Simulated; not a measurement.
**A computed series for MgZn2: pressure series**

Start from MgZn2 (space group P6_3/mmc, No. 194).

```xyz
12
Lattice="5.1353 0.0000 0.0000 -2.5676 4.4473 0.0000 0.0000 0.0000 8.3379" Properties=species:S:1:pos:R:3 pbc="T T T"
Mg     0.0000     2.9648     0.5228
Mg     2.5676     1.4824     7.8151
Mg     2.5676     1.4824     4.6917
Mg     0.0000     2.9648     3.6461
Zn     0.0000     0.0000     0.0000
Zn     0.0000     0.0000     4.1689
Zn     0.0000     1.5089     6.2534
Zn     2.5676     2.9384     2.0845
Zn     3.8285     0.7545     2.0845
Zn    -1.2609     3.6928     6.2534
Zn     1.2609     3.6928     6.2534
Zn     1.3068     0.7545     2.0845
```

Cell and atoms are relaxed at each pressure.

All numbers come from DFT with PBEsol, PAW potentials and a 420 eV plane-wave cutoff, no spin-orbit coupling.

Notes on the quantities. enthalpy: H = E + PV relative to the base's energy.

```csv
variant,volume per atom,enthalpy
base,15.87 Å³,–
pressure −2 GPa,16.34 Å³,-0.20 eV/atom
pressure −1 GPa,16.09 Å³,-0.10 eV/atom
pressure 0.3 GPa,15.80 Å³,+0.03 eV/atom
pressure 0.7 GPa,15.72 Å³,+0.07 eV/atom
pressure 1.5 GPa,15.56 Å³,+0.15 eV/atom
pressure 3 GPa,15.29 Å³,+0.29 eV/atom
pressure 5 GPa,14.96 Å³,+0.48 eV/atom
pressure 7.5 GPa,14.60 Å³,+0.71 eV/atom
pressure 10 GPa,14.28 Å³,+0.94 eV/atom
```

Load acts through the strain it causes; cell and atoms are relaxed under it. No phonon test of stability was made. No other phases were tried under pressure.
